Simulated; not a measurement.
## Thickness series in ZnS

Consider ZnS in the zinc blende structure (space group F-43m, No. 216).

```
ZnS
1.0
    0.00000     2.69456     2.69456
    2.69456     0.00000     2.69456
    2.69456     2.69456     0.00000
S Zn
1 1
Direct
  0.75000   0.75000   0.75000
  0.00000   0.00000   0.00000
```

Cartesian axes are those of the cell as printed.

Free-standing slabs (2 atom(s) a layer) normal to [110] with 15 Å of vacuum; in-plane cell held at bulk.

Level of theory: Kohn–Sham DFT with the r2SCAN functional, run with PAW and 500 eV plane waves, without spin-orbit coupling.

Notes on the quantities. excess energy per area of both faces: slab less bulk energy over the cell's area: twice a surface energy.

| change | band gap | gap character | shortest interatomic distance | excess energy per area of both faces |
|---|---|---|---|---|
| base | 2.70 eV | – | 2.334 Å | – |
| 1 layer | 2.86 eV | (withheld) | (withheld) | – |
| 2 layers | 3.33 eV | direct at Γ | 2.243 Å | 0.89 J/m² |
| 3 layers | 2.86 eV | indirect, Γ → X | 2.251 Å | 1.18 J/m² |
| 4 layers | 3.01 eV | direct at Γ | 2.255 Å | 1.08 J/m² |
| 5 layers | 2.94 eV | direct at Γ | 2.250 Å | 1.11 J/m² |
| 6 layers | 2.91 eV | direct at Γ | 2.252 Å | 1.10 J/m² |
| 7 layers | 2.88 eV | direct at Γ | 2.251 Å | 1.10 J/m² |

Task: Some entries are withheld; estimate them.

Result: 
- 1 layer, gap character: indirect, U → Γ
- 1 layer, shortest interatomic distance: 2.100 Å

Slab and bulk use different k-meshes, which limits the precision of the excess energy. Stability against distortions was not tested. k-point labels follow each cell's own Brillouin zone.
